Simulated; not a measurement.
```xyz
6
Lattice="3.2862 0.0000 0.0000 -1.6431 2.8459 0.0000 0.0000 0.0000 12.7543" Properties=species:S:1:pos:R:3 pbc="T T T"
Mo     0.0000     1.8973     3.1886
Mo     1.6431     0.9486     9.5657
Se     0.0000     1.8973     7.9066
Se     1.6431     0.9486     1.5295
Se     1.6431     0.9486     4.8477
Se     0.0000     1.8973    11.2248
```

No spin polarisation.

Level of theory: r2SCAN+rVV10/PAW, no spin-orbit coupling. k-mesh 11×11×3 (Γ-centred); smearing 0.05 eV (Fermi–Dirac).

Question: Predict the valence-band top at Γ, band gap and gap character.

Answer: The valence-band top at Γ (three highest levels, from the VBM) is 0.00, -0.83, -1.19 eV and the band gap is 0.85 eV. The gap character comes out as indirect, Γ → k = (0.182, 0.182, 0) in the run's primitive reciprocal basis.

Load acts through the strain it causes; cell and atoms are relaxed under it. Stability against distortions was not tested. The cell was made from MoSe₂ in the 2H-MoS2 type structure (space group P6_3/mmc, No. 194; layered, stacked along the Cartesian z axis) by this change: pressure 1.8 GPa.
